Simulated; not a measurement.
Hf on the 1x1 (0001) surface of hcp Ru, one in a 2x2 cell, energies for each (25.7 Å²). Energies are against an atom of hcp Hf, without zero-point or thermal terms; each row is named by its start. No converged result for: 1 more start.

These are PBE (plane waves to 420 eV, PAW) values and carry that method's errors.

Set-up: 17 atoms, 6.3 Å thick at the start under the adsorbate (thin: gaps and levels are the slab's own); mesh 6x6x1; 0.1 eV smearing; dipole correction on; 8 atoms held, the rest relaxed; each run with such symmetry as its start has; spin-polarised, no spin-orbit, no U, no dispersion correction.

A negative adsorption energy means that the adsorbate is more stable on the surface than in its reference. Starts that drift may end in the same place. Heights count from the host atoms within 0.3 Å of the top one.

```
starting site                           E_ads (eV)  height (Å)  nearest host atom (Å)  bonded to  Δ work function (eV)  lateral drift (Å)  moment (μB)
--------------------------------------  ----------  ----------  ---------------------  ---------  --------------------  -----------------  -----------
hollow Ru-Ru-Ru                              -0.18        1.88                Ru 2.50       3 Ru                 -2.44                0.0          0.0
hollow Ru-Ru-Ru over Ru at depth 2.1 Å       -0.40        1.88                Ru 2.50       3 Ru                 -2.45                0.0          0.0
bridge Ru-Ru (span 2.7 Å)                    -0.40        1.88                Ru 2.50       3 Ru                 -2.45                0.8          0.0
```
